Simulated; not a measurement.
Results of dielectric-dependent PBE hybrid (PAW) for antifluorite Li₂S.

Run with plane-wave cutoff 460 eV, 8×8×8 k mesh, Fermi–Dirac smearing 0.01 eV, scalar-relativistic PAW data made under PBE.

The cell has the measured lattice: a = b = c = 5.710 Å, α = β = γ = 90.00°.

Estimate the band gap and smallest direct gap on the k points sampled that the calculation returns.


band gap: 5.09 eV (on the SCF k mesh) (indirect)
smallest direct gap on the k points sampled: 6.03 eV

Note: cell and atoms aren't relaxed at this level (pressure -0.8 GPa).

Computed values are for the static lattice.

It cost about 80 core-seconds (a rough figure) of CPU time.
